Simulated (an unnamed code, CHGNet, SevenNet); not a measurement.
# Volume per atom of L1₀ (CuAu-type) FePd at several levels of theory

No measured value is used here.

```json
[
 {"level (code)": "CHGNet 0.3.0", "value (Å³/atom)": "13.86"},
 {"level (code)": "SevenNet-0", "value (Å³/atom)": "13.79"},
 {"level (code)": "SevenNet-l3i5", "value (Å³/atom)": "13.90"},
 {"level (code)": "LDA (unnamed code)", "value (Å³/atom)": "___"},
 {"level (code)": "PBE (unnamed code)", "value (Å³/atom)": "13.86"},
 {"level (code)": "PBEsol (unnamed code)", "value (Å³/atom)": "___"},
 {"level (code)": "r²SCAN (unnamed code)", "value (Å³/atom)": "13.70"}
]
```

**Question.** What belongs in the gaps?

**Answer.** 
- LDA (unnamed code), value (Å³/atom): 12.75
- PBEsol (unnamed code), value (Å³/atom): 13.19

Spin-polarised runs: LDA (parallel moments), PBE (parallel moments), PBEsol (parallel moments), r²SCAN (parallel moments). Cutoffs differ between the levels. The unnamed code's density-functional and Hartree–Fock values are scalar-relativistic unless marked +SOC, with PAW data made under PBE.

Machine-learned potentials (CHGNet 0.3.0, SevenNet-0, SevenNet-l3i5) are trained on DFT data: a solid inside that data is no test of them.
